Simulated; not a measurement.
Defect migration in WN (P-6m2): Al-vacancy pair (Al on one host W site, one W site vacant), neutral cell. Computed with PBE, PAW (plane waves to 420 eV).

54-site cell at the relaxed PBE lattice, a 2×2×2 k-point mesh shifted by half a step along c, smearing 0.10 eV, spin-restricted, no finite-size correction. No zero-point or tunnelling terms. Spin-orbit coupling is left out. The host's phase is taken as given; its stability against other phases was not computed. Forms of the defect that were not tried may lie lower.

Barriers: single points on a 4×4×3 k-point mesh shifted by half a step along c at the bands' geometries.

The step: the Al atom itself jumps into the vacancy (Al-vacancy distance between ideal sites 2.87 Å throughout). Atoms about the jump, Cartesian Å from the middle of the jump, before and after:

```tsv
atom	x0	y0	z0	x1	y1	z1
Al1	0.58	-1.01	0.00	-0.58	1.01	0.00
N2	-0.69	-0.43	1.53	-0.72	-0.38	1.53
N3	-0.69	-0.43	-1.53	-0.72	-0.38	-1.53
W4	2.20	1.30	0.00	2.22	1.25	0.00
N5	0.76	2.09	1.49	0.71	2.04	1.41
N6	2.12	-0.41	1.41	2.19	-0.39	1.49
N7	0.76	2.09	-1.49	0.71	2.04	-1.41
N8	2.12	-0.41	-1.41	2.19	-0.39	-1.49
W9	-2.19	-1.24	0.00	-2.17	-1.28	0.00
```

Question: Predict the transition state.

Answer: 
| atom | x | y | z |
|---|---|---|---|
| Al1 | 0.11 | 0.07 | 0.00 |
| N2 | -0.72 | -0.41 | 1.58 |
| N3 | -0.72 | -0.41 | -1.59 |
| W4 | 2.29 | 1.32 | 0.00 |
| N5 | 0.76 | 2.10 | 1.50 |
| N6 | 2.19 | -0.39 | 1.50 |
| N7 | 0.76 | 2.10 | -1.50 |
| N8 | 2.20 | -0.39 | -1.50 |
| W9 | -2.28 | -1.31 | 0.00 |
It lies 0.40 eV above the start and 0.40 eV above the end. The program found a first-order saddle point.
